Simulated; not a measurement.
**A computed series for Au: response to strain**

Base system: Au in the fcc (Cu type) structure (space group Fm-3m, No. 225; relaxed with 0.1 eV smearing).

```xyz
1
Lattice="0.0000 2.0623 2.0623 2.0623 0.0000 2.0623 2.0623 2.0623 0.0000" Properties=species:S:1:pos:R:3 pbc="T T T"
Au     0.0000     0.0000     0.0000
```

Cartesian axes are those of the cell as printed.

Strains are applied to the cell and any free atomic positions relax.

All numbers come from r2SCAN, no spin-orbit coupling.

Notes on the quantities. energy relative to the base: free energy F; pressure: mean of the normal stresses, compression positive.

| case | energy relative to the base | pressure | shortest interatomic distance |
|---|---|---|---|
| base | 0 meV/atom | 0.0 GPa | 5.511 bohr |
| tensor shear ε_xy = +0.86 % | +0.3 meV/atom | 0.0 GPa | ? |
| tensor shear ε_xy = +0.29 % | 0.0 meV/atom | 0.0 GPa | 5.495 bohr |
| tensor shear ε_xy = +0.57 % | +0.1 meV/atom | 0.0 GPa | 5.480 bohr |
| tensor shear ε_xy = +1.71 % | ? | 0.2 GPa | 5.417 bohr |
| tensor shear ε_xy = +2.00 % | +2.0 meV/atom | 0.3 GPa | 5.401 bohr |
| tensor shear ε_xy = +1.14 % | +0.6 meV/atom | 0.1 GPa | 5.449 bohr |
| tensor shear ε_xy = +1.43 % | +0.9 meV/atom | 0.1 GPa | 5.433 bohr |

Q: Complete the table.

A: 
- tensor shear ε_xy = +0.86 %, shortest interatomic distance: 5.464 bohr
- tensor shear ε_xy = +1.71 %, energy relative to the base: +1.4 meV/atom

Whether these cells are dynamically stable was not tested.
